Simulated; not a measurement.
The parent structure is YN in the rock salt structure (space group Fm-3m, No. 225; a = 4.856 Å). Axes: x, y, z lie along the cube axes.

Method: PBEsol, no spin-orbit coupling.

Strains are applied to the cell and any free atomic positions relax.

One change was made to it. Results:

| quantity | base | after |
|---|---|---|
| energy relative to the base (free energy F) | 0 meV/atom | +1.5 meV/atom |
| pressure (mean of the normal stresses, compression positive) | 0.00 GPa | -1.63 GPa |

### Question
Which of these changes matches the shifts?
(A) uniaxial strain ε_zz = +3.00 %
(B) uniaxial strain ε_zz = +1.00 %
(C) uniaxial strain ε_zz = −3.00 %
(D) uniaxial strain ε_zz = +2.50 %
(E) uniaxial strain ε_zz = +0.50 %

### Answer
B, uniaxial strain ε_zz = +1.00 %. For comparison, the pressure in the other runs: uniaxial strain ε_zz = +2.50 % gives -3.80 GPa; uniaxial strain ε_zz = +0.50 % gives -0.84 GPa; uniaxial strain ε_zz = −3.00 % gives 5.9 GPa; uniaxial strain ε_zz = +3.00 % gives -4.45 GPa.

A case with no gap was solved on a k-mesh chosen for an insulator, which is coarse for it. Stability against distortions was not tested. All final runs are without spin polarisation.
